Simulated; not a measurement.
The parent structure is NaCl in the rock salt structure (space group Fm-3m, No. 225; a = 5.696 Å). Axes: x, y, z lie along the cube axes.

Level of theory: PBE (PAW; 420 eV plane waves; no SOC).

The change: a pure shear with ε_xy = ε_yx = 0.0143, atoms relaxed at fixed cell.

**Question.** Predict the stress tensor and what it implies for the stiffness.

**Answer.** Stress of the strained cell less that of the base (GPa, compression positive):
```
   0.01   -0.35    0.00
  -0.35    0.01    0.00
   0.00    0.00   -0.01
```

Then −Δσ/γ with γ = 2ε = 0.0286 gives secant stiffness values (nonlinear terms included at this strain): C66 ≈ 12 GPa.

Whether these cells are dynamically stable was not tested.
